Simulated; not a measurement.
Worked example: self-consistent single point of LiMg3 (Pmm2, 12 atoms in the cell) in the unnamed code.

Method: PBEsol, default PAW files made with PBE (plane waves; the unnamed code).

The change in words: 3 x 1 x 1 supercell, mesh divided and rounded up; kpoints.mp_grid.grid: 10 7 6 → 4 7 6. Reference geometry:
```xyz
4
Lattice="3.2228 0.0000 0.0000 0.0000 5.1342 0.0000 0.0000 0.0000 5.5001" Properties=species:S:1:pos:R:3 pbc="T T T"
Li     1.6114     0.0000     0.9229
Mg     0.0000     0.0000     3.6760
Mg     0.0000     2.5671     1.8128
Mg     1.6114     2.5671     4.5884
```

Reference input (self-consistent single point, DFT, PBEsol, plane waves, default PAW files made with PBE): basis.ecutwfc = 30.9 Ry; kpoints.mp_grid.grid = 10 7 6; hamiltonian.xc = pbesol; hamiltonian.pseudopotentials = {kind: paw} (the program's default PAW files); scf.occupations.method = methfessel_paxton; scf.occupations.width = 0.0037 Ry. This run's input differs from it in these lines:

Unnamed-code input:
```diff
@@ -2,3 +2,3 @@
   lattice:
-    - [3.22279700, 0.00000000, 0.00000000]
+    - [9.66839100, 0.00000000, 0.00000000]
     - [0.00000000, 5.13419300, 0.00000000]
@@ -6,6 +6,14 @@
   atoms:
+    - { symbol: Li, position: [0.16666700, 0.00000000, 0.16779000] }
     - { symbol: Li, position: [0.50000000, 0.00000000, 0.16779000] }
+    - { symbol: Li, position: [0.83333300, 0.00000000, 0.16779000] }
     - { symbol: Mg, position: [0.00000000, 0.00000000, 0.66836000] }
+    - { symbol: Mg, position: [0.33333300, 0.00000000, 0.66836000] }
+    - { symbol: Mg, position: [0.66666700, 0.00000000, 0.66836000] }
     - { symbol: Mg, position: [0.00000000, 0.50000000, 0.32960000] }
+    - { symbol: Mg, position: [0.33333300, 0.50000000, 0.32960000] }
+    - { symbol: Mg, position: [0.66666700, 0.50000000, 0.32960000] }
+    - { symbol: Mg, position: [0.16666700, 0.50000000, 0.83424000] }
     - { symbol: Mg, position: [0.50000000, 0.50000000, 0.83424000] }
+    - { symbol: Mg, position: [0.83333300, 0.50000000, 0.83424000] }
 basis:
@@ -13,3 +21,3 @@
 kpoints:
-  mp_grid: { grid: [10, 7, 6] }
+  mp_grid: { grid: [4, 7, 6] }
 hamiltonian:
```

Log, with long lists cut:

```
SCF iter   1: F=—  HF=-17817.691152 eV  |F-HF|=—  |Δ(HF+E_count)|=         —  Δρ=1.87e-3  dr2=5.52e-3  ethr=1.77e-3  ⟨swp⟩=10.3  Hψ=14828  notcnv=0  defer=39
all-band conjugate gradients solve this SCF's bands
preconditioner: auto → Kerker (q_TF=auto, 2.304 Å⁻¹)
SCF iter   2: F=—  HF=-17817.686724 eV  |F-HF|=—  |Δ(HF+E_count)|=   4.43e-3  S|Δr|=    0.00e0  Δρ=7.67e-4  dr2=1.53e-3  ethr=5.57e-6  ⟨swp⟩=2.0  Hψ=5806  notcnv=0  defer=70
SCF iter   3: F=—  HF=-17817.686003 eV  |F-HF|=—  |Δ(HF+E_count)|=   7.21e-4  S|Δr|=    0.00e0  Δρ=2.31e-4  dr2=2.75e-4  ethr=1.55e-6  ⟨swp⟩=2.1  Hψ=4579  notcnv=0  defer=70
SCF iter   4: F=—  HF=-17817.685967 eV  |F-HF|=—  |Δ(HF+E_count)|=   3.63e-5  S|Δr|=    0.00e0  Δρ=4.60e-5  dr2=1.13e-5  ethr=2.78e-7  ⟨swp⟩=2.0  Hψ=3135  notcnv=0  defer=70
SCF iter   5: F=—  HF=-17817.685881 eV  |F-HF|=—  |Δ(HF+E_count)|=   8.61e-5  S|Δr|=    0.00e0  Δρ=1.13e-5  dr2=4.26e-7  ethr=1.14e-8  ⟨swp⟩=2.0  Hψ=3209  notcnv=0  defer=70
SCF iter   6: F=-17817.685881 eV  HF=-17817.685881 eV  |F-HF|=1.26e-8  |Δ(HF+E_count)|=   3.12e-8  S|Δr|=    0.00e0  Δρ=2.26e-6  dr2=2.52e-8  ethr=1.01e-10  ⟨swp⟩=10.1  Hψ=12319  notcnv=0
SCF 1 converged in 6 iterations: F = -17817.685881 eV  dr2 = 2.52e-8
Stability not checked (fill_not_monotonic)
Free energy (F): -17817.685881 eV
Internal energy: -17817.685413 eV  (E = F + TS)
E sigma→0 (E₀):  -17817.685764 eV
Entropy (-TS):   -0.000468 eV (-0.039 meV/atom)
Fermi energy:    4.372331 eV
--- Forces (eV/Å), atoms counted from 1 ---
  atom   1  Li    -0.00000000     0.00000000     0.01358718
  atom   2  Li    -0.00000000     0.00000000     0.01358718
  atom   3  Li    -0.00000000     0.00000000     0.01358718
  atom   4  Mg    -0.00000000     0.00000000    -0.00391770
   [... lines left out ...]
  atom  12  Mg    -0.00000000    -0.00000000     0.03746938
--- Stress (GPa, compression-positive) ---
       -1.664335       0.000000      -0.000000
        0.000000      -1.527372       0.000000
       -0.000000       0.000000      -1.211981
  P = ⅓ Tr σ = -1.4679 GPa (-14.679 kbar)
  The stress holds the Pulay correction. Without it, at fixed plane waves, as pw.x and ABINIT print it: P = -1.4704 GPa
```

The run converged in 6 iterations. Against the reference run the free energy rises by 3.2 meV/atom, the pressure moves little (-1.46 to -1.47 GPa) and the largest force goes from 0.037 to 0.047 eV/Å. The supercell describes the same crystal, so these differences are no physical effect: they come from the k-mesh, which after rounding up samples the tripled axis differently, and show that the energy and forces aren't converged with the mesh to this level.

The starting cell comes from a database of computed structures (which also holds hypothetical and non-ambient phases and stackings), without a prior relaxation at this level. Its lattice was rescaled by a random factor within 2.5 % of one. The unnamed code's pressure includes its estimate of the finite-basis (Pulay) stress.
